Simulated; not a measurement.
Reference: SiO₂ (P4_2/mnm), PBEsol, rigid bands (plane waves, PAW, scalar-relativistic); axes and stresses refer to this cell.

```xyz
6
Lattice="4.1945 0.0000 0.0000 0.0000 4.1945 0.0000 0.0000 0.0000 2.6784" Properties=species:S:1:pos:R:3 pbc="T T T"
Si     0.0000     0.0000     0.0000
Si     2.0973     2.0973     1.3392
O      1.2838     1.2838     0.0000
O      0.8135     3.3810     1.3392
O      2.9107     2.9107     0.0000
O      3.3810     0.8135     1.3392
```

The hole mass along x comes out as 1.11 mₑ, the band gap comes out as 5.35 eV and the Seebeck coefficient, p-type 1e19 cm⁻³ is 329 μV/K.

Q: Change: uniaxial stress zz = -3 GPa (compression positive). What happens to hole mass along x, band gap, Seebeck coefficient, p-type 1e19 cm⁻³?

A: hole mass along x moves little, to 1.11 mₑ; band gap moves little, to 5.29 eV; Seebeck coefficient, p-type 1e19 cm⁻³ moves little, to 327 μV/K.

Masses are for dilute carriers at 300 K, harmonic means over directions unless an axis is named. Seebeck coefficients are for the stated density at 300 K, with one relaxation time for all states and whether or not that doping can be reached. Spin-orbit coupling is left out unless a row names it. Stresses and pressures are the targets of the relaxation.  The structure type is held under load, also where the real crystal would transform.

SiO2 (P4_2/mnm) is not the form stable at room temperature and pressure; it is a metastable, high-pressure, high- or low-temperature or hypothetical form.
